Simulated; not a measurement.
## A computed series for Mg3Sb2: alloy series

Consider Mg$_{3}$Sb$_{2}$ (space group P-3m1, No. 164; a = 4.5959 Å, c = 7.2716 Å).

The other end (x = 1) is Mg₃Te₂ (space group P-3m1, No. 164; a hypothetical phase, not in the database extracts checked): 38.08 Å³/atom, gap 0.58 eV; this end may not be an ambient phase.

Te replaces a fraction x of Sb; each row is one arrangement (x, atoms in the cell, starting space group or random), fully relaxed.

Method: plane-wave PAW DFT at the PBE level (unnamed code 420 eV), no spin-orbit coupling.

```tsv
Te fraction x	volume per atom (Å³/atom)
0	26.603
0.25 (Cm, 10 atoms)	27.280
0.5 (P-3m1, 10 atoms)	?
0.75 (P3m1, 10 atoms)	32.548
1	38.077
```

Task: Fit V(x) = (1 − x) V(0) + x V(1) − b x(1 − x) with the ends held (b = 0 is Vegard's rule) to the rows shown and predict the withheld row.

Result: Least squares on the printed values gives b = 12.94 Å³/atom (largest residual 0.235 Å³/atom); this predicts 29.105 Å³/atom at x = 0.5, where the straight line alone would give 32.340 Å³/atom, and the run gives 28.181 Å³/atom, 0.924 lower.

These are small ordered cells, not random alloys; other orderings at the same x differ. With Sb and Te present, leaving out spin-orbit coupling can change the band edges. Stability against distortions was not tested. The final runs are not spin-polarised. An odd electron count without spin: Mg6Sb3Te and Mg6SbTe3. Mg3Te2 kept its space group but left the parent's bonding on relaxing: c grew to 10.27 Å, and the Mg at the origin lies 4.20 Å from its nearest Te, against 3.12 Å to Sb in Mg3Sb2. The fitted b therefore includes this structural change and is not the bowing of one structure type.
